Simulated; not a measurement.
Relaxed 60-atom cells of (Al,Ga)2O3 in the corundum type, of low symmetry and near-random order, with the end members in the same type and cell. The corundum type need not be the stable form of Ga2O3, so that mixing against the stable forms can cost more. Left out are ordered and sheared cells and those that changed their type; one cell stands for each fraction.

Level of theory: PBE (plane waves to 420 eV, PAW). Scalar-relativistic, without spin–orbit coupling; PBE gaps are too small against experiment.

| cell | fraction of Ga | volume (Å³/atom) |
|---|---|---|
| Al2O3 | 0 | 8.76 |
| Al7GaO12 | 0.1250 | 8.92 |
| Al3GaO6 | 0.2500 | 9.08 |
| Al17Ga7O36 | 0.2917 | 9.13 |
| Al5Ga3O12 | 0.3750 | 9.24 |
| AlGaO3 | 0.5000 | withheld |
| Al3Ga5O12 | 0.6250 | 9.57 |
| AlGa3O6 | 0.7500 | 9.73 |
| Al5Ga19O36 | 0.7917 | 9.79 |
| Ga2O3 | 1 | 10.06 |

### Question
Fit y = y0 + (y1 − y0) x − b x (1 − x), with y0 and y1 the end rows to the rows shown by least squares, with x the second column and y the third, and predict the withheld row.

### Answer
The fit gives b = 0.02, with a root-mean-square miss of 0.003 on the rows shown. At x = 0.5000 it predicts 9.40; the run gives 9.40, a miss of 0.00.
